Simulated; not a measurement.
**TlBr: thickness series**

Consider TlBr in the CsCl type structure (space group Pm-3m, No. 221).

```
CELL_PARAMETERS angstrom
      3.91452     0.00000     0.00000
      0.00000     3.91452     0.00000
      0.00000     0.00000     3.91452
ATOMIC_POSITIONS crystal
  Tl 0.00000 0.00000 0.00000
  Br 0.50000 0.50000 0.50000
```

Cartesian axes are those of the cell as printed.

Free-standing slabs (2 atom(s) a layer) normal to [110] with 15 Å of vacuum; in-plane cell held at bulk.

Computed with PBEsol, PAW, 420 eV (spin-orbit coupling left out), earlier PAW set.

Notes on the quantities. layer's space group: with vacuum; excess energy per area of both faces: slab less bulk energy over the cell's area: twice a surface energy.

```tsv
change	layer's space group	gap character	band gap	excess energy per area of both faces	smallest direct gap
base	–	–	1.59 eV	–	1.59 eV
1 layer	Pmmm (No. 47)	indirect, Y → X	1.38 eV	–	2.09 eV
2 layers	Pmma (No. 51)	indirect, X → Y	(withheld)	(withheld)	(withheld)
3 layers	Pmmm (No. 47)	indirect, Y → X	1.71 eV	0.34 J/m²	1.86 eV
4 layers	Pmma (No. 51)	indirect, X → Y	2.02 eV	0.31 J/m²	2.06 eV
5 layers	Pmmm (No. 47)	indirect, Y → X	1.75 eV	0.32 J/m²	1.78 eV
6 layers	Pmma (No. 51)	direct at Y	1.85 eV	0.31 J/m²	–
7 layers	Pmmm (No. 47)	indirect, Y → X	1.71 eV	0.32 J/m²	1.73 eV
```

Some entries are withheld; estimate them.


- 2 layers, band gap: 2.50 eV
- 2 layers, excess energy per area of both faces: 0.27 J/m²
- 2 layers, smallest direct gap: 2.63 eV

The excess energy carries the mismatch between the slab's and the bulk's meshes. With Tl present, leaving out spin-orbit coupling can change the band edges. Stability against distortions was not tested. k-point labels follow each cell's own Brillouin zone.
